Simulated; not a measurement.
A user runs the unnamed code on CsFeCl3 (P6_3/mmc, 10 atoms in the cell) and asks whether the run is sound. The aim is a self-consistent single point with DFT, PBEsol, plane waves, default PAW files made with PBE.

Input:

Unnamed-code input:
```yaml
# CsFeCl3
crystal:
  lattice:
    - [7.24600000, 0.00000000, 0.00000000]
    - [-3.62300000, 6.27522000, 0.00000000]
    - [0.00000000, 0.00000000, 6.04000000]
  atoms:
    - { symbol: Cs, position: [0.33333300, 0.66666700, 0.75000000] }
    - { symbol: Cs, position: [0.66666700, 0.33333300, 0.25000000] }
    - { symbol: Cl, position: [0.15754000, 0.31508000, 0.25000000] }
    - { symbol: Cl, position: [0.84246000, 0.15754000, 0.75000000] }
    - { symbol: Cl, position: [0.68492000, 0.84246000, 0.25000000] }
    - { symbol: Cl, position: [0.84246000, 0.68492000, 0.75000000] }
    - { symbol: Cl, position: [0.15754000, 0.84246000, 0.25000000] }
    - { symbol: Cl, position: [0.31508000, 0.15754000, 0.75000000] }
    - { symbol: Fe, position: [0.00000000, 0.00000000, 0.00000000], spin: 4.0 }
    - { symbol: Fe, position: [0.00000000, 0.00000000, 0.50000000], spin: 4.0 }
basis:
  ecutrho_ratio: 2
kpoints:
  mp_grid:
    grid: [3, 3, 4]
hamiltonian:
  xc: pbesol
  pseudopotentials:
    kind: paw
magnetization:
  spin_polarized: true
scf:
  occupations:
    method: cold
    width: 0.136
output:
  forces: true
  eigenvalues: true
  stress: true
```

Log, with long lists cut:

```
   [... lines left out ...]
Symmetry: 24 space group operations
Space group: P63/mmc (ITA 194), of the structure as read, at distance tolerance 6.5e-5 Å
Magnetic group: BNS 194.263 (UNI 1493), of the structure as read, at distance tolerance 6.5e-5 Å
k-points: 9 of 36
PAW frozen core: Cs, regenerated for the run's functional, and the local potential with it
PAW frozen core: Cl, regenerated for the run's functional, and the local potential with it
PAW frozen core: Fe, regenerated for the run's functional, and the local potential with it
Initial density: superposition of atomic densities (chi_scale 0.1, normalization cell, long waves kept (reshape's long-wave potential 0.01 eV rms))
Starting moments: Σ|m| = 8 μB on 2 of 10 sites
Initial wavefunctions: pseudopotential atomic-orbital guess
Eigensolver: davidson
Functional: x = pbesol(κ = 0.804, μ = 0.12345679012345678), c = pbesol(β = 0.046)
SCF iter   1: F=—  HF=-26449.887118 eV  |F-HF|=—  |Δ(HF+E_count)|=         —  Δρ=5.55e-2 (↑3.59e-2 ↓5.55e-2)  dr2=2.76e1  dr2_m=3.91e-1  M=7.900 μB ∫|m|=7.911 μB  β_m=0.30  ethr=3.10e-3  ⟨swp⟩=8.4  Hψ=4556  notcnv=0
Mixer restart at iter 1: flushing history
all-band conjugate gradients solve this SCF's bands
preconditioner: auto → Kerker (q_TF=auto, 2.274 Å⁻¹)
   [... lines left out ...]
SCF iter  16: F=—  HF=-26446.752906 eV  |F-HF|=—  |Δ(HF+E_count)|=   1.89e-7  S|Δr|=    0.00e0  Δρ=1.16e-5 (↑2.46e-6 ↓1.16e-5)  dr2=4.03e-7  dr2_m=8.07e-8  M=8.000 μB ∫|m|=8.092 μB  β_m=0.93  ethr=1.72e-9  ⟨swp⟩=2.0  Hψ=1774  notcnv=0  defer=122
SCF iter  17: F=-26446.752906 eV  HF=-26446.752906 eV  |F-HF|=6.13e-8  |Δ(HF+E_count)|=   2.87e-8  S|Δr|=    0.00e0  Δρ=2.12e-6 (↑2.12e-6 ↓1.90e-6)  dr2=9.73e-8  dr2_m=6.94e-10  M=8.000 μB ∫|m|=8.092 μB  ethr=1.09e-10  ⟨swp⟩=12.9  Hψ=5758  notcnv=0
SCF 1 converged in 17 iterations: F = -26446.752906 eV  dr2 = 9.73e-8
Crystal: 10 atoms, lattice volume = 274.640 Å³
Initial density: read from a saved state, or passed on in memory by an earlier SCF of this step, an earlier step, the calling program or the single point that …
Starting moments: Σ|m| = 8 μB on 2 of 10 sites; this step starts from the density that it was given
Initial wavefunctions: those read from a saved state, or passed on in memory by an earlier step or the calling program
iter 1 solved again at ethr=6.65e-8 eV; its pass at ethr=3.10e-3 eV (dr2=6.12e-5 eV) is discarded
   [... lines left out ...]
preconditioner: auto → Kerker (q_TF=auto, 2.274 Å⁻¹)
spin=Collinear: Kerker preconditioning applied to the charge; magnetization (m = ρ↑ − ρ↓) channel mixes plain (no charge-response kernel on spin).
Crystal: 10 atoms, lattice volume = 274.640 Å³
preconditioner: auto → Kerker (q_TF=auto, 2.274 Å⁻¹)
spin=Collinear: Kerker preconditioning applied to the charge; magnetization (m = ρ↑ − ρ↓) channel mixes plain (no charge-response kernel on spin).
Crystal: 10 atoms, lattice volume = 274.640 Å³
preconditioner: auto → Kerker (q_TF=auto, 2.274 Å⁻¹)
spin=Collinear: Kerker preconditioning applied to the charge; magnetization (m = ρ↑ − ρ↓) channel mixes plain (no charge-response kernel on spin).
Absolute magnetization: 8.0982 μB (∫|ρ↑−ρ↓|, with the PAW one-centre terms)
Free energy (F): -26446.769656 eV
   [... lines left out ...]
  P = ⅓ Tr σ = -1.8890 GPa (-18.890 kbar)
  The stress holds the Pulay correction, which leaves out the density cutoff's part. Without it, at fixed plane waves, as pw.x and ABINIT print it …
settings of this run that can trade accuracy for cost: basis.ecutrho_ratio < 4. Do not mix this run's numbers with those of runs without the same settings …
```

Q: Is this run sound? If not, what is wrong?

A: The compared values did not move, but the log warns. The input holds a density cutoff or grid that is too coarse, which can do harm: the charge density holds wave vectors up to twice those of the orbitals (four times the energy cutoff), and augmentation charges need more still. The run converged, with 32 iterations in all over 4 SCF loops, and against the sound input the free energy hardly moves (within 1 meV/atom), the pressure hardly changes (-1.90 to -1.89 GPa), the largest force stays at 0.327 eV/Å and the size of the net moment stays at 0.80 μB/atom. The full log also holds (shortened here): “WARN basis.ecutrho_ratio = 2 (ecutrho = 840 eV) is below the records' recommended cutoff”. At a fixed set of plane waves, without the program's Pulay estimate, the pressure is -1.90 GPa against -1.91 GPa.

An input that runs soundly differs in these lines (not the only fix; some lines may just follow from the change or write a value another way):
```diff
-basis:
-  ecutrho_ratio: 2
```

With that input, the run converged, with 32 iterations in all over 4 SCF loops: free energy E − TS (on the zero of these files) -26446.7679 eV; Fermi level (on the code's own zero) 5.63 eV; pressure -1.90 GPa; largest force (vector length) 0.327 eV/Å; size of the cell's spin moment 8.00 μB (DFT, PBEsol, plane waves, default PAW files made with PBE).

On the sound input: the starting cell comes from a database of published, mostly measured structures (it also holds non-ambient and calculated ones), without a prior relaxation at this level. The program's own search went on from the first solution to a lower ferromagnetic state, in which the electrons break the crystal's hexagonal symmetry though the atoms keep it; the forces and pressure belong to that state. The unnamed code's pressure includes its estimate of the finite-basis (Pulay) stress.
